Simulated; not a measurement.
CdS (P6_3mc), PBE with spin-orbit coupling, rigid bands: Condition of this run: uniaxial stress along c of 1.6 GPa (compression positive) (the target of the relaxation). band gap 1.25 eV, N_c = 1.35e18 cm⁻³ and N_v = 3.24e19 cm⁻³ at 300 K, conductivity masses along z (a = (4.16, 0.00, 0.00) Å; b = (-2.08, 3.60, 0.00) Å; c = (0.00, 0.00, 6.53) Å) of 0.146 mₑ (electrons) and 0.730 mₑ (holes). Take k_BT = 0.02585 eV.

Problem. A film of it is 5 nm thick, with its normal along the direction named. Estimate the confinement energies in an infinite well.

Solution. ħ²π²/(2m t²) = 0.376 eV·nm²/(m/mₑ × t²) gives 103 meV for electrons and 20.6 meV for holes, so the gap would widen to about 1.37 eV. Finite barriers and nonparabolic bands lower this, and with several valleys or bands the heaviest mass along the normal sets the lowest level, not this average.

Problem. What thermal injection velocity √(2k_BT/πm) limits a ballistic channel along the direction named?

Solution. 1.41e7 cm/s for electrons and 6.30e6 cm/s for holes, a ratio of √(m_h/m_e) = 2.24, for dilute carriers.

Problem. Find the intrinsic carrier density and the intrinsic Fermi level.

Solution. n_i = √(N_c N_v) exp(−E_g/2k_BT) = 6.61e18 × exp(−24.18) = 2.1e8 cm⁻³. The level lies (k_BT/2) ln(N_v/N_c) = 41 meV from mid-gap (positive towards the conduction band). Each 0.1 eV added to the gap lowers n_i by a factor of 6.9.

Rigid, parabolic bands with the computed gap; masses take one relaxation time for all states. Geometry: cell and atoms relaxed with PBEsol.
